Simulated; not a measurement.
A geometry from early in the relaxation of a constructed model of the (111) surface of fcc Ir, a layer of W in place of the third plane (bottom of the slab: a bare face, its two planes held).

```yaml
crystal:
  lattice:
    - [2.73720, 0.00000, 0.00000]
    - [-1.36860, 2.37048, 0.00000]
    - [0.00000, 0.00000, 27.50000]
  atoms:
    - { symbol: Ir, position: [0.33333, 0.66667, 0.29224] }
    - { symbol: Ir, position: [0.66667, 0.33333, 0.37351] }
    - { symbol: Ir, position: [0.00000, 0.00000, 0.45968] }
    - { symbol: W, position: [0.33333, 0.66667, 0.54126] }
    - { symbol: Ir, position: [0.66667, 0.33333, 0.61942] }
    - { symbol: Ir, position: [0.00000, 0.00000, 0.70235] }
```

Slab: 6 atoms, 11.4 Å thick at the start with caps and adatoms (thin: gaps and levels are the slab's own); k 16x16x1, smearing 0.1 eV, dipole-corrected; one frame; symmetry of the start imposed; no spin, no spin-orbit, no U.

Q: Which of the free atoms feel forces over three tenths of the largest with PBE, and what are they? Held atoms (counted from 1): 1, 2.

A: 

| atom | Fx (eV/Å) | Fy | Fz |
|---|---|---|---|
| Ir5 | 0.00 | 0.00 | 1.02 |
| W4 | 0.00 | 0.00 | -0.95 |
| Ir3 | 0.00 | 0.00 | -0.68 |
